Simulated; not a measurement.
The work function (top / bottom face where they differ) in a series of structures.

Cell A: a slab of Ir (fcc, Fm-3m) cut along (111), 6 atoms, hexagonal cell of 2.74 Å (6.5 Å²), symmetry P-3m1, 11.1 Å thick under 16 Å of vacuum, in-plane vectors held at the crystal's; planes from bottom to top: Ir × 6; all atoms within 0.5 Å of the crystal's sites, so no reconstruction; spin state with PBE: run without spin, k-point mesh 19×19×1.
```xyz
6
Lattice="2.7375 0.0000 0.0000 1.3688 2.3708 0.0000 0.0000 0.0000 27.1758" Properties=species:S:1:pos:R:3 pbc="T T T"
Ir     2.7375     1.5805     8.0527
Ir     2.7375     0.0000    10.2413
Ir     1.3688     0.7903    12.4647
Ir     2.7375     1.5805    14.7112
Ir     0.0000     0.0000    16.9346
Ir     1.3688     0.7903    19.1231
```

Cell B: a slab of Ir (fcc, Fm-3m) cut along (100), 8 atoms, oblique cell of 2.74 × 3.87 Å (7.5 Å²), symmetry P4/nmm, 13.4 Å thick under 16 Å of vacuum, in-plane vectors held at the crystal's; planes from bottom to top: Ir × 8; all atoms within 0.5 Å of the crystal's sites, so no reconstruction; spin state with PBE: run without spin, k-point mesh 24×17×1.
```yaml
crystal:
  lattice:
    - [2.73751, 0.00000, 0.00000]
    - [-2.73751, 2.73751, 0.00000]
    - [0.00000, 0.00000, 29.55000]
  atoms:
    - { symbol: Ir, position: [0.00000, 0.00000, 0.33562] }
    - { symbol: Ir, position: [0.00000, 0.50000, 0.27372] }
    - { symbol: Ir, position: [0.00000, 0.00000, 0.46736] }
    - { symbol: Ir, position: [0.00000, 0.50000, 0.40178] }
    - { symbol: Ir, position: [0.00000, 0.00000, 0.59822] }
    - { symbol: Ir, position: [0.00000, 0.50000, 0.53264] }
    - { symbol: Ir, position: [0.00000, 0.00000, 0.72628] }
    - { symbol: Ir, position: [0.00000, 0.50000, 0.66438] }
```

Plane-wave PAW calculations with the program, its PAW set soft_1, cutoff 420 eV, 500 eV for r2SCAN. The structures are at rest with PBE, within the held lattices; other levels are single points on them. Neutral cells; Fermi-Dirac smearing of at most 0.10 eV in the solids, energies taken to zero width. The lattices are those relaxed with PBE, so at other levels the solids can be strained, which adds to the spread. Cells are local rest points, mostly with their start's symmetry. The runs are scalar-relativistic, without spin-orbit coupling. No correction for cell size. A dispersion term ran beside these levels; it doesn't touch the electrons. Vacuum level less Fermi level; the slabs are metallic.

### Question
Predict the work function (top / bottom face where they differ) (eV) of each cell with r2SCAN.

### Answer
```json
[
 {"system": "A", "r2SCAN": "5.54"},
 {"system": "B", "r2SCAN": "5.64"}
]
```

With r2SCAN the top face's value of B exceeds that of A by 0.1 eV.

### Question
Does the picture change with the functional?

### Answer
```json
[
 {"system": "A", "PBE": "5.50"},
 {"system": "B", "PBE": "5.55"}
]
```

With PBE the top face's value differs by no more than 0.05 eV between the cells.
